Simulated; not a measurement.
**A computed series for GaP: carrier doping**

The parent structure is GaP in the zinc blende structure (space group F-43m, No. 216; a = 5.4384 Å).

Carriers are added at fixed cell with a uniform background; the Fermi–Dirac width is that of 300 K.

Computed with PBEsol (PAW; 420 eV plane waves; no SOC).

Notes on the quantities. Fermi level from band edge: Fermi level relative to the doped band's edge (positive inside the band; to 0.05 eV).

```csv
case,Fermi level from band edge,gap between the host's bands
undoped,–,1.45 eV
electrons 5.0×10^20 cm⁻³,+0.15 eV,1.45 eV
electrons 1.0×10^21 cm⁻³,+0.25 eV,1.44 eV
electrons 3.0×10^21 cm⁻³,+0.45 eV,1.41 eV
electrons 1.0×10^22 cm⁻³,+0.85 eV,1.32 eV
holes 5.0×10^20 cm⁻³,+0.15 eV,1.47 eV
holes 1.0×10^21 cm⁻³,+0.25 eV,1.49 eV
holes 3.0×10^21 cm⁻³,+0.50 eV,1.55 eV
holes 1.0×10^22 cm⁻³,+0.95 eV,1.75 eV
```

Charged cell with a jellium background: band edges are those of the host's band count, energies are not comparable with the neutral cell, and many-body gap narrowing is missing. No phonon test of stability was made.
